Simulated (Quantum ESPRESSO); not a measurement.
Density of states of PbSe (Fm-3m, 2 atoms in the cell).

```xyz
2
Lattice="-3.0735 0.0000 3.0735 0.0000 3.0735 3.0735 -3.0735 3.0735 0.0000" Properties=species:S:1:pos:R:3 pbc="T T T"
Pb     0.0000     0.0000     0.0000
Se    -3.0735     3.0735     3.0735
```

Computed with PBE, PSlibrary PAW (PBE) pseudopotentials (plane waves; Quantum ESPRESSO).

SCF settings: ecutwfc = 55 Ry; ecutrho = 330 Ry; occupations = smearing; smearing = gaussian; degauss = 0.000734986 Ry; potentials = {Pb: Pb.pbe-dn-kjpaw_psl.1.0.0.UPF, Se: Se.pbe-n-kjpaw_psl.1.0.0.UPF}; K_POINTS = automatic 5 5 5 1 1 1; conv_thr = 1e-10 Ry. Keys of the DOS step: nscf.calculation = nscf; nscf.occupations = tetrahedra_opt; nscf.nbnd = 17; nscf.startingwfc = random; nscf.diago_thr_init = 1e-06; nscf.diagonalization = cg; nscf.K_POINTS = automatic 5 5 5 0 0 0; dos.x.fildos = dos.dat; dos.x.Emin = -15 eV; dos.x.Emax = 30 eV; dos.x.DeltaE = 0.1 eV.

The starting cell comes from a database of computed structures (which also holds hypothetical and non-ambient phases and stackings), without a prior relaxation at this level. Its lattice was rescaled by a random factor within 2.5 % of one. Spin-orbit coupling is off. The Γ-centred 5 5 5 mesh of the DOS step misses the L point, where PbSe has its band edges, so the empty stretch around zero is too wide and can't be read as the gap.

Total DOS (both spins), as means of the tabulated values in each energy bin; the zero is the program's Fermi level or highest filled level, and the curve is cut to this window:

(E (eV), states/eV/cell): (-7.80, 1.10); (-7.40, 0.34); (-7.00, 0.13); (-6.60, 0.03); (-6.20, 0.00); (-5.80, 0.00); (-5.40, 0.00); (-5.00, 0.02); (-4.60, 0.32); (-4.20, 0.63); (-3.80, 1.01); (-3.40, 1.55); (-3.00, 1.77); (-2.60, 1.84); (-2.20, 1.97); (-1.80, 2.43); (-1.40, 1.79); (-1.00, 1.17); (-0.60, 0.32); (-0.20, 0.00); (0.20, 0.00); (0.60, 0.05); (1.00, 0.30); (1.40, 0.70); (1.80, 1.66); (2.20, 1.70); (2.60, 1.39)
